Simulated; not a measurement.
Effect of Cd → Pd on CdTe

Start from CdTe in the zinc blende structure (space group F-43m, No. 216; a = 6.618 Å).

The change: every Cd is replaced by Pd; the structure is relaxed again.

Calculations: PBE (plane waves to 420 eV, PAW, scalar-relativistic without spin-orbit coupling). Γ-centred 13×13×13 mesh, Fermi–Dirac width 0.05 eV, for the changed cell.

```csv
quantity,base,changed,shift
volume per atom,36.23 Å³,27.64 Å³,-8.59 Å³
density,5.50 g/cm³,7.03 g/cm³,+1.53 g/cm³
space group,F-43m (No. 216),F-43m (No. 216),–
shortest interatomic distance,2.866 Å,2.619 Å,-0.247 Å
band gap,0.59 eV,zero,–
```

With Te present, leaving out spin-orbit coupling can change the band edges. Stability against distortions was not tested. As relaxed here, PdTe is a hypothetical phase, not in the database extracts checked. All final runs are without spin polarisation. PdTe has a high density of states at the Fermi level and may be magnetic at this level.

The program is a code for electronic structure.
